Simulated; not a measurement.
**How a calculation on CrO (P4/nmm, 4 atoms in the cell) responds to its settings**

```
CrO
1.0
    3.36404     0.00000     0.00000
    0.00000     3.36404     0.00000
    0.00000     0.00000     4.23897
Cr O
2 2
Cartesian
  1.68202   0.00000   1.00379
  0.00000   1.68202   3.23518
  0.00000   0.00000   0.00000
  1.68202   1.68202   0.00000
```
Moments meant for the start (each program seeds them in its own way; μB, in the order of the atoms Cr Cr O O): 3.0 3.0 0.0 0.0.

Base run A: PBE, self-consistent single point.

Its settings: basis.ecutwfc = 420 eV; kpoints.mp_grid.grid = 5 5 4; hamiltonian.xc = pbe; hamiltonian.pseudopotentials = {kind: paw} (the program's default PAW files); magnetization.spin_polarized = true; scf.occupations.method = methfessel_paxton; scf.occupations.width = 0.05 eV.

The starting cell was generated: these elements placed on a structure prototype, without a prior relaxation; it need not be a known phase or ordering of this composition. The magnetic order is the one reached from the typed start; others were not searched systematically. The program's pressure includes its estimate of the finite-basis (Pulay) stress. Without a gap this mesh is coarse (it stands for a supercell whose shortest vector is 17 Å).

ΔF is the free energy per atom less that of run A. A dash stands where there is no value to compare (another energy zero or no entropy term, no result, no spin, no clean gap, or a mesh too coarse for one). 

These are the values that this program gave, and no reference. A run can leave the magnetic order that it was started in.

Run A gave: pressure (GPa) -1.05; largest force (eV/Å) 0.594; size of the net moment (μB/atom) 1.18.

Runs:
- B: magnetization.spin_polarized: true → default
- C: parallel starting moments (0.15 0.15 0 0 μB)
- D: parallel starting moments (0.75 0.75 0 0 μB)
- E: parallel starting moments (4.5 4.5 0 0 μB)
- F: opposed starting moments (3 -3 0 0 μB)
- G: non-collinear run, moments along x (3 3 0 0 μB); magnetization.spin_polarized: true → default; magnetization.noncollinear: default → true; spin_axis: default → 1 0 0

What does run B change against A?

The free energy goes up by 290 meV/atom, the pressure goes from -1.05 to -13.33 GPa, the largest force goes from 0.594 to 1.055 eV/Å and the net moment of 1.18 μB/atom is absent without spin.

What does run F change against A?

The free energy falls by 50.3 meV/atom, the pressure goes from -1.05 to 0.42 GPa, the largest force goes from 0.594 to 0.539 eV/Å and the size of the net moment goes from 1.18 to 0.00 μB/atom.

Run G started with parallel moments but ended without a net moment, at the energy, pressure and force of run F. Its difference from A comes from this change of magnetic order, not from the non-collinear treatment.

```tsv
run	ΔF (meV/atom)	pressure (GPa)	largest force (eV/Å)	size of the net moment (μB/atom)
A	0.00	-1.05	0.594	1.18
B	290.2	-13.33	1.055	–
C	0.00	-1.05	0.594	1.18
D	0.00	-1.05	0.594	1.18
E	0.00	-1.05	0.594	1.18
F	-50.3	0.42	0.539	0.00
G	-50.3	0.42	0.539	0.00
```

Keys are those of the program.
